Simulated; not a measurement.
Take ZnS in the wurtzite structure (space group P6_3mc, No. 186; a = 3.782 Å, c = 6.208 Å) as the base. Axes: x lies along a and z along c of the hexagonal cell.

Method: PBEsol (PAW; 420 eV plane waves; no spin-orbit coupling).

Strains are applied to the cell and any free atomic positions relax.

One change was made to it. Results:

```csv
quantity,base,after
band gap,2.15 eV,2.14 eV
"valence-band top at Γ (three highest levels, from the VBM)","0.00, 0.00, -0.09 eV","0.00, -0.02, -0.12 eV"
energy relative to the base (free energy F),0 meV/atom,+0.7 meV/atom
electron mass,"0.16 mₑ along c, 0.18 mₑ across (at Γ)","0.16 mₑ along z, 0.18 mₑ across (at Γ)"
```

Which change produced these results?
A. tensor shear ε_xz = +1.67 %
B. tensor shear ε_xz = +2.00 %
C. tensor shear ε_xz = +1.00 %

C, tensor shear ε_xz = +1.00 %. For comparison, the valence-band top at Γ in the other runs: tensor shear ε_xz = +2.00 % gives 0.00, -0.05, -0.19 eV; tensor shear ε_xz = +1.67 % gives 0.00, -0.04, -0.17 eV.

Effective masses come from finite differences of ±0.01 Å⁻¹. No phonon test of stability was made.
